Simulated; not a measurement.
An input for (HgS)7/(HgSe)7 zinc blende (110) superlattice on HgS (HgS held in this type, which need not be the stable form):

Input:
```yaml
crystal:
  lattice:
    - [4.237471614, 0.0, 0.0]
    - [0.0, 5.989963099, 0.0]
    - [0.0, 0.0, 30.978203411]
  atoms:
    - { symbol: Hg, position: [0.0, 0.005511256, 0.001965918] }
    - { symbol: S, position: [0.5, 0.254138381, 0.001139409] }
    - { symbol: Hg, position: [0.5, 0.505631108, 0.069393543] }
    - { symbol: S, position: [0.0, 0.754854162, 0.06980416] }
    - { symbol: Hg, position: [0.0, 0.005332217, 0.13828436] }
    - { symbol: S, position: [0.5, 0.255182303, 0.137819231] }
    - { symbol: Hg, position: [0.5, 0.504017501, 0.2064039] }
    - { symbol: S, position: [0.0, 0.754261718, 0.2064039] }
    - { symbol: Hg, position: [0.0, 0.005332217, 0.27452344] }
    - { symbol: S, position: [0.5, 0.255182303, 0.274988569] }
    - { symbol: Hg, position: [0.5, 0.505631108, 0.343414257] }
    - { symbol: S, position: [0.0, 0.754854162, 0.34300364] }
    - { symbol: Hg, position: [0.0, 0.005511256, 0.410841882] }
    - { symbol: S, position: [0.5, 0.254138381, 0.411668391] }
    - { symbol: Hg, position: [0.5, 0.483740675, 0.482010721] }
    - { symbol: Se, position: [0.0, 0.756424265, 0.483393235] }
    - { symbol: Hg, position: [0.0, -0.017139894, 0.557930634] }
    - { symbol: Se, position: [0.5, 0.25551854, 0.557048998] }
    - { symbol: Hg, position: [0.5, 0.483386579, 0.631338052] }
    - { symbol: Se, position: [0.0, 0.755472294, 0.632329715] }
    - { symbol: Hg, position: [0.0, -0.012904562, 0.7064039] }
    - { symbol: Se, position: [0.5, 0.258521571, 0.7064039] }
    - { symbol: Hg, position: [0.5, 0.483386579, 0.781469748] }
    - { symbol: Se, position: [0.0, 0.755472294, 0.780478085] }
    - { symbol: Hg, position: [0.0, -0.017139894, 0.854877166] }
    - { symbol: Se, position: [0.5, 0.25551854, 0.855758802] }
    - { symbol: Hg, position: [0.5, 0.483740675, 0.930797079] }
    - { symbol: Se, position: [0.0, 0.756424265, 0.929414565] }
basis:
  ecutwfc: 420
  ecutrho_ratio: 4
  xc_grid: 2
kpoints:
  mp_grid: { grid: [7, 5, 1] }
hamiltonian:
  xc: pbe
  dispersion: none
  pseudopotentials: { kind: paw }
scf:
  n_extra_bands: 28
  occupations: { method: fermi_dirac, width: 0.01 }
output:
  forces: true
  stress: true
  eigenstates:
    kpoints:
      - [0, 0, 0]
      - [0, 0, 0.5]
      - [0.5, 0.5, 0]
      - [0.5, 0, 0]
      - [0, 0.5, 0]
    e_range: [-4.0, 6.0]
    localisation: true
relax:
  f_tol: 0.02
  max_steps: 60
  cell: { fix: [a, b, angles], stress_tol: 0.08 }
```

Computed with PBE (plane waves to 420 eV, PAW). No spin–orbit coupling. Its k-point mesh 7×5×1, Fermi–Dirac width 0.01 eV.

**Question.** What does the end of the output print (band table and long remarks left out, numbers rounded to eight decimals)?

**Answer.** 
```
SCF converged after 4 iterations
Free energy (F): -237991.075580 eV
Harris-Foulkes:  -237991.075580 eV  (|F-HF|=0.00e0)
Internal energy: -237991.075514 eV  (E = F + TS)
E sigma→0 (E₀):  -237991.075547 eV
Entropy (-TS):   -0.000066 eV (-0.002 meV/atom)
Fermi energy:    7.845296 eV
--- Per-component energies (eV) ---
  E_band       = -9838.757231
  E_kinetic    = 10003.887457
  E_local      = -78137.189850  (includes V_loc(G=0)·N_el)
  E_nonlocal   = -2944.028447
  E_hartree    = 35430.455435
  E_xc         = -4481.018123
  E_vxc        = -4952.633650  (∫ρ·V_xc dr)
  E_paw        = -156801.220498  (= ΣΔE_a)
  E_vpaw       = -4669.710905  (= ΣTr[D̂ρ^β])
  E_aug_tail   = 0.008876  (compensation charges beyond the density's cutoff)
  E_ewald      = -41061.970364
  E_smearing   = -0.000066  (= −TS)
  E_closure    = 0.000000  (closes the sum)
  Σ components = -237991.075580   (vs F -237991.075580, Δ=0.00e0)
--- Forces (eV/Å), atoms counted from 1 ---
  atom   1  Hg    0.00000000    -0.00206564    -0.00369316
  atom   2  S     0.00000000     0.00183568    -0.00077543
  atom   3  Hg     0.00000000     0.00214477    -0.00036139
  atom   4  S     0.00000000    -0.00167834    -0.00029054
  atom   5  Hg    0.00000000     0.00198284     0.00059376
  atom   6  S      0.00000000    -0.00201435     0.00002101
  atom   7  Hg    0.00000000     0.00107778    0.00000000
  atom   8  S      0.00000000    -0.00141259     0.00000000
  atom   9  Hg    0.00000000     0.00198284    -0.00059376
  atom  10  S      0.00000000    -0.00201435    -0.00002101
  atom  11  Hg     0.00000000     0.00214477     0.00036139
  atom  12  S     0.00000000    -0.00167834     0.00029054
  atom  13  Hg    0.00000000    -0.00206564     0.00369316
  atom  14  S      0.00000000     0.00183568     0.00077543
  atom  15  Hg    0.00000000    -0.00202463    -0.00596670
  atom  16  Se    0.00000000     0.00208618    -0.00006832
  atom  17  Hg    0.00000000     0.00300326     0.00021649
  atom  18  Se    0.00000000    -0.00336097    -0.00071075
  atom  19  Hg    0.00000000     0.00034200     0.00331200
  atom  20  Se    0.00000000    -0.00146768     0.00173671
  atom  21  Hg    0.00000000    -0.00110752    0.00000000
  atom  22  Se    0.00000000     0.00387705    0.00000000
  atom  23  Hg    0.00000000     0.00034200    -0.00331200
  atom  24  Se    0.00000000    -0.00146768    -0.00173671
  atom  25  Hg    0.00000000     0.00300326    -0.00021649
  atom  26  Se     0.00000000    -0.00336097     0.00071075
  atom  27  Hg    0.00000000    -0.00202463     0.00596670
  atom  28  Se    0.00000000     0.00208618     0.00006832
  max |Σ_I F_I| component: 9.13e-7 eV/Å
--- Stress (GPa, compression-positive) ---
        1.829082      0.000000       0.000000
       0.000000       1.228663      0.000000
        0.000000      0.000000       0.001205
  P = ⅓ Tr σ = 1.0197 GPa (10.197 kbar)
--- Relaxed structure (3 steps of the walk, 3 accepted, 1 SCFs on fresh bases) ---
  F+E_penalty+E_count = -237991.07557991 eV   max|allowed force component| = 5.967e-3 eV/Å   (the final SCF, on the basis selected at the relaxed cell)
  cell:  # Å, volume = 786.3096 Å³
    - [4.23747161, 0.0, 0.0]
    - [0.0, 5.98996310, 0.0]
    - [0.0, 0.0, 30.97866067]
  atoms:
    - { symbol: Hg, position: [0.0, 0.00501400, 0.00186713] }
    - { symbol: S, position: [0.5, 0.25377173, 0.00116526] }
    - { symbol: Hg, position: [0.5, 0.50592298, 0.06936529] }
    - { symbol: S, position: [0.0, 0.75491971, 0.06982464] }
    - { symbol: Hg, position: [0.0, 0.00584203, 0.13828435] }
    - { symbol: S, position: [0.5, 0.25554724, 0.13783486] }
    - { symbol: Hg, position: [0.5, 0.50448824, 0.2064039] }
    - { symbol: S, position: [0.0, 0.75474134, 0.2064039] }
    - { symbol: Hg, position: [0.0, 0.00584203, 0.27452345] }
    - { symbol: S, position: [0.5, 0.25554724, 0.27497294] }
    - { symbol: Hg, position: [0.5, 0.50592298, 0.34344251] }
    - { symbol: S, position: [0.0, 0.75491971, 0.34298316] }
    - { symbol: Hg, position: [0.0, 0.00501400, 0.41094067] }
    - { symbol: S, position: [0.5, 0.25377173, 0.41164254] }
    - { symbol: Hg, position: [0.5, 0.48343170, 0.48190804] }
    - { symbol: Se, position: [0.0, 0.75620561, 0.48339099] }
    - { symbol: Hg, position: [0.0, -0.01674459, 0.55792400] }
    - { symbol: Se, position: [0.5, 0.25593495, 0.55704263] }
    - { symbol: Hg, position: [0.5, 0.48330449, 0.63135904] }
    - { symbol: Se, position: [0.0, 0.75536255, 0.63223807] }
    - { symbol: Hg, position: [0.0, -0.01368152, 0.7064039] }
    - { symbol: Se, position: [0.5, 0.25742717, 0.7064039] }
    - { symbol: Hg, position: [0.5, 0.48330449, 0.78144876] }
    - { symbol: Se, position: [0.0, 0.75536255, 0.78056973] }
    - { symbol: Hg, position: [0.0, -0.01674459, 0.85488380] }
    - { symbol: Se, position: [0.5, 0.25593495, 0.85576517] }
    - { symbol: Hg, position: [0.5, 0.48343170, 0.93089976] }
    - { symbol: Se, position: [0.0, 0.75620561, 0.92941681] }
```

Cost: around 15 core-minutes (rough).
